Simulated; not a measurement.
Starting structure for the (113) surface of silicon, 1 pair of surface atoms bonded, one H, on a one-bond Si at depth 0.4 Å (bottom of the slab: built like the top, H on every dangling bond, free).

```xyz
41
Lattice="7.7357 0.0000 0.0000 1.9339 6.4141 0.0000 0.0000 0.0000 32.0000" Properties=species:S:1:pos:R:3 pbc="T T T"
Si     0.7795     0.0000     9.4421
Si     3.0883     0.0000     9.4421
Si     3.8679     2.3324     9.8544
Si     7.7357     2.3324     9.8544
Si     1.9339     2.9155    11.0914
Si     5.8018     2.9155    11.0914
Si     5.8018     5.2479    11.5037
Si     1.9339     5.2479    11.5037
Si     3.8679     5.8310    12.7406
Si     7.7357     5.8310    12.7406
Si     5.8018     1.7493    13.1530
Si     1.9339     1.7493    13.1530
Si     3.8679     2.3324    14.3899
Si     7.7357     2.3324    14.3899
Si     7.7357     4.6648    14.8022
Si     3.8679     4.6648    14.8022
Si     5.8018     5.2479    16.0392
Si     1.9339     5.2479    16.0392
Si     7.7357     1.1662    16.4515
Si     3.8679     1.1662    16.4515
Si     5.8018     1.7493    17.6884
Si     1.9339     1.7493    17.6884
Si     1.9339     4.0817    18.1008
Si     5.8018     4.0817    18.1008
Si     7.7357     4.6648    19.3377
Si     3.8679     4.6648    19.3377
Si     1.9339     0.5831    19.7500
Si     5.8018     0.5831    19.7500
Si     7.7357     1.1662    20.9870
Si     3.8679     1.1662    20.9870
Si     3.8679     3.4986    21.3993
Si     7.7357     3.4986    21.3993
Si     1.9339     4.0817    22.6362
Si     5.8018     4.0817    22.6362
Si     3.0883     0.0000    23.3486
Si     0.7795     0.0000    22.7486
H      2.2960     6.0285     8.0756
H      5.4398     6.0285     8.0756
H      3.8679     3.0611     8.5662
H      7.7357     3.0611     8.5662
H      1.9339     3.3530    23.9244
```

The numbers are results of PBE (plane waves to 420 eV, PAW), not measurements.

Slab: 41 atoms, 15.8 Å thick at the start with caps and adatoms; k 4x5x1, smearing 0.025 eV, dipole-corrected; 4 atoms held, the rest relaxed; no symmetry held; spin-polarised, no spin-orbit, no U. Held atoms (counted from 1): 17, 18, 19, 20.

Problem. Which atoms move most when this structure relaxes, how far, and what energy is gained?

Solution. the energy falls by 1.52 eV. In PBE it lies 0.01 eV a 1x1 cell over the lowest computed structure of the same composition (1 pair of surface atoms bonded, one H, on a paired Si at depth 0.0 Å). Moves over a fifth of the largest (Å, atoms counted from 1):

```
atom     Δx     Δy     Δz
----  -----  -----  -----
Si34  -0.14   0.39  -0.47
H37   -0.20  -0.16   0.25
H38    0.13  -0.17   0.20
Si35   0.13   0.07  -0.22
Si1   -0.07   0.06   0.15
Si31  -0.07  -0.15  -0.05
Si30  -0.05  -0.14   0.01
Si2    0.04   0.03   0.12
```

Path of the relaxation:

```csv
step,E − E_final (eV),largest force component (eV/Å)
1,1.515,1.715
2,0.438,0.756
3,0.170,0.567
4,0.036,0.263
5,0.005,0.123
6,0.000,0.028
7,0.000,0.011
```
